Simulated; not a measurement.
# Worked sum: formation energy of the neutral In_Cd in CdO (rock salt, Fm-3m)

Subject: the formation energy of the neutral In_Cd in CdO (rock salt, Fm-3m). Reaction: 16 CdO (rock salt) + In (I4/mmm) → cell A + Cd (hcp).

A: a supercell of 32 sites of CdO (rock salt, Fm-3m) with In on a Cd site (6 O at 2.25 Å); an odd number of electrons; spin state with PBE: no moments.

Setting: static, neutral cells (PAW) whose structures rest at the PBE level. The program runs with its default PAW set. Larger cells are relaxed from a start prepared with the learned potential CHGNet, on a coarser mesh till forces fall under 0.03 eV/Å, which some starts already meet. A dispersion term (D3(BJ), or D4 for r2SCAN) was computed beside these levels and is taken off wherever the name lacks it. The runs are scalar-relativistic, without spin-orbit coupling. Mesh and cell size may move defect energies by 0.1 eV or more. The value holds for the reservoirs listed; other chemical potentials shift it.

Total energies of the cells in eV, at zero smearing width. They compare only within one column; the weights balance every element.

| cell | atoms | weight | PBE |
|---|---|---|---|
| A: CdO:In_Cd | 32 | +1 | -138487.56986 |
| Cd (hcp) | 2 | +1/2 | -16508.90748 |
| CdO (rock salt) | 32 | −1 | -141143.06284 |
| In (I4/mmm) | 1 | −1 | -5597.84540 |

PBE: (-138487.56986) + 1/2 × (-16508.90748) − (-141143.06284) − (-5597.84540) = -1.115 eV.
